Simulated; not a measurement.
Starting structure for the (210) surface of alpha tin in its 1x1 cell, outermost plane spacing 0.74 Å in the ideal cut.

```
CELL_PARAMETERS angstrom
      6.65695     0.00000     0.00000
     -3.32848     7.44270     0.00000
      0.00000     0.00000    26.50000
ATOMIC_POSITIONS crystal
  Sn 0.90000 0.30000 0.30340
  Sn 0.30000 0.60000 0.33149
  Sn 0.20000 0.90000 0.35957
  Sn 0.60000 0.20000 0.38766
  Sn 0.50000 0.50000 0.41574
  Sn 0.90000 0.80000 0.44383
  Sn 0.80000 0.10000 0.47191
  Sn 0.20000 0.40000 0.50000
  Sn 0.10000 0.70000 0.52809
  Sn 0.50000 0.00000 0.55617
  Sn 0.40000 0.30000 0.58426
  Sn 0.80000 0.60000 0.61234
  Sn 0.70000 0.90000 0.64043
  Sn 0.10000 0.20000 0.66851
  Sn 0.00000 0.50000 0.69660
```

Calculation: PBE (plane waves to 420 eV, PAW).

Model: 15-atom slab, 10.4 Å thick at the start (thin: gaps and levels are the slab's own), 6x5x1 mesh, Fermi-Dirac 0.1 eV, dipole correction, all atoms relaxed; no symmetry held; no spin, no spin-orbit, no U.

**Question.** Which atoms move most when this structure relaxes, how far, and what energy is gained?

**Answer.** the energy falls by 1.52 eV. Moves over a fifth of the largest (Å, atoms counted from 1):

```json
[
 {"atom": "Sn15", "Δx": "0.66", "Δy": "0.65", "Δz": "-0.12"},
 {"atom": "Sn1", "Δx": "0.65", "Δy": "-0.66", "Δz": "0.12"},
 {"atom": "Sn2", "Δx": "-0.70", "Δy": "-0.20", "Δz": "0.47"},
 {"atom": "Sn14", "Δx": "-0.69", "Δy": "0.20", "Δz": "-0.46"},
 {"atom": "Sn3", "Δx": "-0.25", "Δy": "0.36", "Δz": "-0.20"},
 {"atom": "Sn13", "Δx": "-0.25", "Δy": "-0.36", "Δz": "0.20"},
 {"atom": "Sn12", "Δx": "0.17", "Δy": "-0.07", "Δz": "0.05"}
]
```

Path of the relaxation:

| step | E − E_final (eV) | largest force component (eV/Å) |
|---|---|---|
| 1 | 1.525 | 0.257 |
| 2 | 1.057 | 0.413 |
| 4 | 0.306 | 0.291 |
| 5 | 0.116 | 0.178 |
| 6 | 0.022 | 0.062 |
| 7 | 0.003 | 0.049 |
| 9 | 0.000 | 0.010 |
| 10 | 0.000 | 0.010 |
